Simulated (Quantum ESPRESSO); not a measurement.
**Short convergence ladders for InSb (R3m, 2 atoms in the cell)**

```yaml
crystal:
  lattice:
    - [0.00000, 3.23028, 3.23028]
    - [3.23028, 0.00000, 3.23028]
    - [3.23028, 3.23028, 0.00000]
  atoms:
    - { symbol: In, position: [0.00447, 0.00447, 0.00447] }
    - { symbol: Sb, position: [0.25000, 0.25000, 0.25000] }
```

Base method: LDA (PZ), GBRV 1.5 ultrasoft (LDA) pseudopotentials (plane waves; Quantum ESPRESSO 7.5).

Base settings: ecutwfc = 40 Ry; ecutrho = 200 Ry; occupations = smearing; smearing = fermi-dirac; degauss = 0.000734986 Ry; potentials = {In: in_lda_v1.4.uspp.F.UPF, Sb: sb_lda_v1.4.uspp.F.UPF}; K_POINTS = automatic 5 5 5 0 0 0; conv_thr = 1e-11 Ry.

The count of work is k-points × plane waves × bands × iterations; it is no time. Core times come from one kind of shared machine, to one figure; runs under 30 s give none.

**The k-point mesh**

Only quantities that move along the ladder and can be compared are tabulated.

```csv
K_POINTS,free energy less the last step's (meV/atom),pressure (GPa),largest difference of a force vector from the last step's (eV/Å),count of work / last,core time / last (rough)
automatic 2 2 2 0 0 0,1002.78,6.03,0.269,0.0087,–
automatic 4 4 4 0 0 0,79.05,-0.14,0.027,0.031,–
automatic 5 5 5 0 0 0,29.51,-0.47,0.013,0.046,–
automatic 7 7 7 0 0 0,5.67,-0.62,0.004,0.11,0.2
automatic 9 9 9 0 0 0,1.43,-0.65,0.002,0.20,0.2
automatic 11 11 11 0 0 0,0.43,-0.65,0.001,0.35,0.6
automatic 13 13 13 0 0 0,0.12,-0.65,0.000,0.55,0.7
automatic 16 16 16 0 0 0,0.00,-0.65,0.000,1.0,1
```

Coarsest K_POINTS that holds the pressure within 1 GPa of the last step, with all finer ones: automatic 4 4 4 0 0 0, at 0.031 of the last step's count of work; the step before is off by 6.7 GPa.

Coarsest K_POINTS that holds the free energy within 1 meV/atom of the last step, with all finer ones: automatic 11 11 11 0 0 0, at 0.35 of the last step's count of work; the step before is off by 1.4 meV/atom.

Coarsest K_POINTS that holds the forces within 0.02 eV/Å of the last step, with all finer ones: automatic 5 5 5 0 0 0, at 0.046 of the last step's count of work; the step before is off by 0.027 eV/Å.

**The k-point mesh at a smearing width of 0.05 eV**

In this ladder: degauss = 0.0036749 Ry.

The second cell is the first with its lattice scaled by 0.98.

Only quantities that move along the ladder and can be compared are tabulated.

| K_POINTS | free energy less the last step's (meV/atom) | energy of the compressed cell less the first (meV/atom) | pressure (GPa) | largest difference of a force vector from the last step's (eV/Å) | count of work / last |
|---|---|---|---|---|---|
| automatic 3 3 3 0 0 0 | 246.07 | 37.31 | 0.97 | 0.060 | 0.031 |
| automatic 5 5 5 0 0 0 | 28.89 | 18.71 | -0.47 | 0.012 | 0.10 |
| automatic 7 7 7 0 0 0 | 5.33 | 16.78 | -0.62 | 0.003 | 0.23 |
| automatic 10 10 10 0 0 0 | 0.50 | 16.37 | -0.65 | 0.001 | 0.61 |
| automatic 12 12 12 0 0 0 | 0.00 | 16.35 | -0.65 | 0.000 | 1.0 |

Coarsest K_POINTS that holds the energy of the compressed cell less the first within 0.5 meV/atom of the last step, with all finer ones: automatic 7 7 7 0 0 0, at 0.23 of the last step's count of work; the step before is off by 2.4 meV/atom.

Coarsest K_POINTS that holds the pressure within 0.2 GPa of the last step, with all finer ones: automatic 5 5 5 0 0 0, at 0.10 of the last step's count of work; the step before is off by 1.6 GPa.

Coarsest K_POINTS that holds the forces within 0.02 eV/Å of the last step, with all finer ones: automatic 5 5 5 0 0 0, at 0.10 of the last step's count of work; the step before is off by 0.060 eV/Å.

The energy difference between the two cells stays within 1 meV/atom of the last step's from automatic 7 7 7 0 0 0 on, the total only from automatic 10 10 10 0 0 0 on: much of the error is common to both cells and cancels.

**The width of Gaussian smearing**

In this ladder: smearing = gaussian; K_POINTS = automatic 8 8 8 0 0 0.

Narrow widths need finer meshes than wide ones, so the last steps can hold mesh noise.

Only quantities that move along the ladder and can be compared are tabulated; pressure and forces are left out, as mesh noise rules them at narrow widths.

| degauss | free energy less the last step's (meV/atom) | energy extrapolated to zero width less the last step's (meV/atom) |
|---|---|---|
| 0.073499 Ry | -27.95 | 19.87 |
| 0.036749 Ry | -3.15 | 1.43 |
| 0.02205 Ry | -0.66 | 0.33 |
| 0.0073499 Ry | 0.00 | 0.00 |

Widest degauss that holds the energy extrapolated to zero width within 2 meV/atom of the last step, with all finer ones: 0.036749 Ry; the step before is off by 20 meV/atom.

Widest degauss that holds the free energy within 2 meV/atom of the last step, with all finer ones: 0.02205 Ry; the step before is off by 3.1 meV/atom.

On the base run: the starting cell has typed, rounded lattice constants, without a prior relaxation at this level. Its lattice was rescaled by up to half a per cent. One atom was moved a little off its site on purpose. The run gives no clean gap (levels at the Fermi energy touch, overlap or are partly filled at this smearing), which alone does not show that the compound is a metal.

Left out of this page: 2 runs of the series outside the window shown, repeating another row's setting, or not comparable.
